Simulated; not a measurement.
Start from Al in the fcc (Cu type) structure (space group Fm-3m, No. 225; a = 3.994 Å; relaxed with 0.1 eV smearing). Axes: x, y, z lie along the cube axes.

The values are results of r2SCAN (plane waves to 500 eV, PAW, spin-orbit coupling left out), not measurements.

A first run, uniaxial strain ε_xx = +1.24 %, gives tensile stresses of 1.568 GPa along x and 0.858 GPa along y and z, whose ratio gives the secant C12/C11. A second run applies biaxial strain −1.92 %, plane normal [001], relaxed out of plane.

Task: What does linear elasticity predict for −ε⊥/ε∥ in the second run, and what does the run give?

Result: Linear elasticity: 2 C12/C11 = 2 × 0.858/1.568. The run gives a smaller value, 1.01; any difference comes from nonlinear terms at these strains and numerical noise.

Stability against distortions was not tested.

The program is a first-principles code.
